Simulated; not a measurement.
Base system: HgTe in the zinc blende structure (space group F-43m, No. 216; a = 6.651 Å). Axes: x, y, z lie along the cube axes.

Computed with an electronic-structure code, PBE, PAW, cutoff 420 eV, scalar-relativistic without spin-orbit coupling.

One thing is altered: tensor shear ε_xy = +0.86 % (engineering shear γ = 0.0172), atoms relaxed at fixed cell.

**Question.** What happens to the energy relative to the base?

**Answer.** The energy grows by 0.7 meV/atom.

**Question.** Predict the new valley order.

**Answer.** The valley order (the lowest conduction-band minima on the path, energy above the VBM, named in the base's zone) is Γ 0.01 eV; L along [1-11] 0.62 eV; L along [11-1] 0.75 eV.

Spin-orbit coupling, missing from the scalar runs, can matter with Hg and Te. The cells carry an imposed strain or load. No phonon test of stability was made. The final runs are not spin-polarised.
